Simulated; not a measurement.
Ga_N (an ideal free-standing model of monolayer GaN host)

Computed with PBE, PAW (plane waves to 420 eV). The supercell holds 32 host sites (4×4×1 repeats of a cell of 2 atoms), with a 2×2×1 Γ-centred k-point sampling for the final energies. Site at the start: the N site. A cell of this size leaves errors of a few tenths of an eV.  Spin–orbit coupling is left out. Each state is the lowest found from its start.

Formation energies E_f are those of the neutral cell. Chemical conditions: Ga-rich (Δμ(Ga) = 0.00 eV, Δμ(N) = -0.17 eV; only phases computed here count, gases as isolated molecules at 0 K); N-rich (Δμ(Ga) = -0.17 eV, Δμ(N) = 0.00 eV; only phases computed here count, gases as isolated molecules at 0 K). Reference phases: Ga: alpha gallium, N: N2 molecule in a box.

In at least one state atoms left their starting sites on relaxation (a large move, or an atom on the emptied site), so the name describes the start.

| charge | moment (μB) | point group | largest move off a lattice site (Å) | E_f, Ga-rich (eV) | E_f, N-rich (eV) | above the lowest spin state (eV) |
|---|---|---|---|---|---|---|
| 0 | 0.0 | C3v | 2.12 | 2.90 | 3.25 | 0.00 |
| 0 | not spin-polarised | C3v | 2.12 | 2.90 | 3.25 | 0.00 |

Point groups are those of the whole cell at tolerances of 0.03 and 0.1 Å ("near" where only the looser one holds); none is given for unsettled states.

Starting moments that weren't kept: charge 0 began with 2 μB and ended with 0.0.

All states together cost about 3 core-hours (a rough figure).
